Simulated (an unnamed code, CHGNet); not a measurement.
## BN (wurtzite, the less common polytype), pyramidal I {10-11} plane, cut in the gap of 0.90 Å between B and N layers, slip along 1/3<11-20>

One fault in a tilted periodic cell of 32 layers (15.679 Å high, held); atoms relax along the normal alone, which with the held height raises the peaks somewhat. Slip vector 2.554 Å long. Levels: PBE (unnamed code, plane waves, PAW) and the machine-learned potential CHGNet 0.3.0.

No spin-orbit coupling.

| fraction of slip | CHGNet γ (mJ/m²) | PBE γ (mJ/m²) |
|---|---|---|
| 0.000 | 0 | 0 |
| 0.083 | 342 | 634 |
| 0.167 | 1030 | 1990 |
| 0.250 | 1820 | 3350 |
| 0.333 | 2540 | [?] |
| 0.417 | 2960 | 5280 |
| 0.500 | 3100 | [?] |
| 0.583 | 2960 | 5280 |
| 0.667 | 2540 | [?] |
| 0.750 | 1820 | 3350 |
| 0.833 | 1030 | 1990 |
| 0.917 | 342 | 633 |

Q: Some entries are withheld; supply them.

A: 
- 0.333, PBE γ (mJ/m²): 4490
- 0.500, PBE γ (mJ/m²): 5580
- 0.667, PBE γ (mJ/m²): 4490

At the PBE peak CHGNet gives 56 % of the PBE energy.
